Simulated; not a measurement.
Take Ga₂O₃ in the corundum structure (space group R-3c, No. 167; a = 4.950 Å, c = 13.306 Å (hexagonal axes)) as the base. Axes: x lies along a and z along c of the hexagonal cell.

All numbers come from plane-wave PAW DFT at the LDA level (unnamed code 420 eV), spin-orbit coupling left out.

Strains are applied to the cell and any free atomic positions relax.

One change was made to it. Results:

The electron mass stays 0.24 mₑ (at Γ); the energy rises by well under 1 meV/atom; the smallest direct gap stays 3.31 eV.

Task: Name the change that was made.
A. tensor shear ε_xz = +2.00 %
B. tensor shear ε_xz = +1.60 %
C. tensor shear ε_xz = +1.20 %
D. tensor shear ε_xz = +0.40 %

Result: D, tensor shear ε_xz = +0.40 %. For comparison, the energy relative to the base in the other runs: tensor shear ε_xz = +2.00 % gives +4.2 meV/atom; tensor shear ε_xz = +1.60 % gives +2.7 meV/atom; tensor shear ε_xz = +1.20 % gives +1.5 meV/atom.

Masses are band curvatures over ±0.01 Å⁻¹ around the edge. Gaps are read on the SCF mesh and a high-symmetry path. No phonon test of stability was made.
